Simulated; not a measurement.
## Li$_{2}$NiO$_{2}$ (space group P-3m1, No. 164; ferromagnetic; a cell from a computed database, its experimental status unchecked)

Li2NiO2 is taken in the trigonal space group P-3m1 (No. 164), Pearson symbol hP5. Conventional cell: a = b = 3.0992 Å, c = 4.9327 Å, α = β = 90.00°, γ = 120.00°. Li on 2d is surrounded by 3 O at 1.885 Å and 1 O at 2.062 Å (tetrahedral). Ni on 1b has 6 O at 2.121 Å (octahedral). O on 2d is surrounded by 3 Li at 1.885 Å and 1 Li at 2.062 Å and 3 Ni at 2.121 Å. (Neighbours: up to the widest gap in distance over summed covalent radii, below 1.35, at either atom; cation-cation and far metal-metal contacts left out.)

Method: PBEsol, spin-orbit coupling left out, earlier PAW set. k-mesh 12×12×7 (Γ-centred); smearing 0.05 eV (Fermi–Dirac).

The volume per atom comes out as 8.21 Å³ and the density is 4.23 g/cm³. The band gap comes out as 1.20 eV, indirect, A → H–A (56 % along) and the magnetic state is ferromagnetic. The total energy is -1466.872 eV/atom (σ→0; compares only within this code and set-up).

Whether these cells are dynamically stable was not tested. No Hubbard U is applied and the magnetic state is the run's own (Li2NiO2 ferromagnetic); small cells can't hold the antiferromagnetic order that many such compounds have, so gaps and moments can be off.
